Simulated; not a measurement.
The reference is SnO (space group P4/nmm, No. 129; a = 3.769 Å, c = 4.557 Å; layered, stacked along the Cartesian z axis; relaxed with 0.1 eV smearing).

Method: PBEsol-D3(BJ) (PAW, no spin-orbit coupling).

Before the change:

- Pressure: 0.0 GPa
- Band gap: zero

Now apply this change: every lattice vector is shortened by 0.78 %; the atoms relax in the strained cell.

### Question
Predict the new pressure.

### Answer
The pressure (mean of the normal stresses, compression positive) goes from zero to 1.4 GPa.

### Question
How does this affect the energy relative to the base?

### Answer
The energy goes up by 1.6 meV/atom.

### Question
Predict the new largest internal atomic displacement.

### Answer
The largest internal atomic displacement comes out as 0.016 Å.

### Question
Estimate the effect on the band gap.

### Answer
The band gap remains zero.

Whether these cells are dynamically stable was not tested. All final runs are without spin polarisation. The zero or small gap of SnO can change with the level of theory.
